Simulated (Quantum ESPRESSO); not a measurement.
# Short convergence ladders for BW2 (I4, 6 atoms in the cell)

```
CELL_PARAMETERS angstrom
     -2.76967     2.76967     2.37102
      2.76967    -2.76967     2.37102
      2.76967     2.76967    -2.37102
ATOMIC_POSITIONS crystal
  B  0.26054 0.26054 0.00000
  B  0.75000 0.75000 0.00000
  W  0.67031 0.82969 0.50000
  W  0.32969 0.17031 0.50000
  W  0.82969 0.32969 0.15938
  W  0.17031 0.67031 0.84062
```

Base method: PBEsol, GBRV 1.5 ultrasoft (PBESOL) pseudopotentials (plane waves; Quantum ESPRESSO 7.5).

Base settings: ecutwfc = 40 Ry; ecutrho = 320 Ry; occupations = smearing; smearing = gaussian; degauss = 0.0073499 Ry; potentials = {B: b_pbesol_v1.4.uspp.F.UPF, W: w_pbesol_v1.2.uspp.F.UPF}; K_POINTS = automatic 4 4 4 0 0 0; conv_thr = 1e-09 Ry.

The count of work is k-points × plane waves × bands × iterations; it is no time. Core times come from one kind of shared machine, to one figure; runs under 30 s give none.

**The k-point mesh**

The second cell is the first with its lattice scaled by 0.98.

Only quantities that move along the ladder and can be compared are tabulated.

| K_POINTS | free energy less the last step's (meV/atom) | energy of the compressed cell less the first (meV/atom) | pressure (GPa) | largest difference of a force vector from the last step's (eV/Å) | count of work / last | core time / last (rough) |
|---|---|---|---|---|---|---|
| automatic 2 2 2 0 0 0 | 50.20 | 62.49 | -1.04 | 0.551 | 0.035 | 0.2 |
| automatic 4 4 4 0 0 0 | -0.10 | 55.07 | -2.42 | 0.157 | 0.13 | 0.2 |
| automatic 5 5 5 0 0 0 | -0.86 | 56.47 | -2.18 | 0.327 | 0.18 | 0.3 |
| automatic 7 7 7 0 0 0 | -0.02 | 55.61 | -2.28 | 0.019 | 0.50 | 0.7 |
| automatic 9 9 9 0 0 0 | 0.00 | 55.41 | -2.35 | 0.000 | 1.0 | 1 |

Coarsest K_POINTS that holds the pressure within 0.5 GPa of the last step, with all finer ones: automatic 4 4 4 0 0 0, at 0.13 of the last step's count of work and about 0.2 of the last step's time; the step before is off by 1.3 GPa.

Coarsest K_POINTS that holds the energy of the compressed cell less the first within 0.5 meV/atom of the last step, with all finer ones: automatic 7 7 7 0 0 0; the step before is off by 1.1 meV/atom.

Coarsest K_POINTS that holds the forces within 0.02 eV/Å: not settled: the last two steps still differ by 0.019 eV/Å, over half the tolerance, so the ladder does not show it.

**The k-point mesh at a smearing width of 0.02 eV**

In this ladder: degauss = 0.00147 Ry.

Only quantities that move along the ladder and can be compared are tabulated.

```csv
K_POINTS,free energy less the last step's (meV/atom),pressure (GPa),largest difference of a force vector from the last step's (eV/Å),count of work / last,core time / last (rough)
automatic 3 3 3 0 0 0,-26.08,-4.08,0.084,0.027,0.1
automatic 5 5 5 0 0 0,-0.90,-2.15,0.380,0.094,0.1
automatic 7 7 7 0 0 0,-0.36,-2.28,0.010,0.23,0.2
automatic 12 12 12 0 0 0,0.00,-2.37,0.000,1.0,1
```

Coarsest K_POINTS that holds the forces within 0.02 eV/Å: not settled: the last two steps still differ by 0.010 eV/Å, over half the tolerance, so the ladder does not show it.

Coarsest K_POINTS that holds the free energy within 5 meV/atom of the last step, with all finer ones: automatic 5 5 5 0 0 0, at 0.094 of the last step's count of work and about 0.1 of the last step's time; the step before is off by 26 meV/atom.

Coarsest K_POINTS that holds the pressure within 0.5 GPa of the last step, with all finer ones: automatic 5 5 5 0 0 0, at 0.094 of the last step's count of work and about 0.1 of the last step's time; the step before is off by 1.7 GPa.

**The SCF threshold**

The mesh stays at the base's, so the ladder's end is converged at best in this setting alone.

Only quantities that move along the ladder and can be compared are tabulated.

```tsv
conv_thr	free energy less the last step's (meV/atom)	largest difference of a force vector from the last step's (eV/Å)	count of work / last	core time / last (rough)
0.0073 Ry	10.42	0.472	0.20	–
7.3e-05 Ry	0.07	0.035	0.40	0.4
1e-09 Ry	0.00	0.000	0.80	0.5
7.3e-14 Ry	0.00	0.000	1.0	1
```

Coarsest conv_thr that holds the free energy within 5 meV/atom of the last step, with all finer ones: 7.3e-05 Ry, at 0.40 of the last step's count of work and about 0.4 of the last step's time; the step before is off by 10 meV/atom.

Coarsest conv_thr that holds the forces within 0.02 eV/Å of the last step, with all finer ones: 1e-09 Ry; the step before is off by 0.035 eV/Å.

On the base run: the starting cell comes from a database of computed structures (which also holds hypothetical and non-ambient phases and stackings), without a prior relaxation at this level. Its lattice was rescaled by up to half a per cent. One atom was moved a little off its site on purpose. Spin polarisation is off. Without a gap this mesh is coarse (it stands for a supercell whose shortest vector is 18 Å).
